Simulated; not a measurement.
A periodic cell of V (bcc) whose third vector is tilted, so that it holds one planar fault; atoms relaxed along the normal.

```xyz
10
Lattice="2.9986 0.0000 0.0000 0.0000 2.9986 0.0000 2.2490 0.0000 14.9930" Properties=species:S:1:pos:R:3 pbc="T T T"
V      0.0000     0.0000    14.1749
V      1.4993     1.4993     0.8181
V      0.0000     0.0000     2.2827
V      1.4993     1.4993     3.7663
V      0.0000     0.0000     5.2640
V      1.4993     1.4993     6.7533
V      0.0000     0.0000     8.2397
V      1.4993     1.4993     9.7291
V      0.0000     0.0000    11.2268
V      1.4993     1.4993    12.7103
```

k-points: Γ-centred 13×13×3 mesh; occupations: Fermi-Dirac, 0.10 eV; spin polarisation not allowed. No spin-orbit coupling.

### Question
By how much is the crystal slipped, and what fault energy does PBE give against the unslipped cell?

### Answer
On the {100} plane the upper crystal moved by 9/12 of <100>, a shift of (2.25, 0.00) Å; the fault energy is 998 mJ/m² at the held height of the stack.
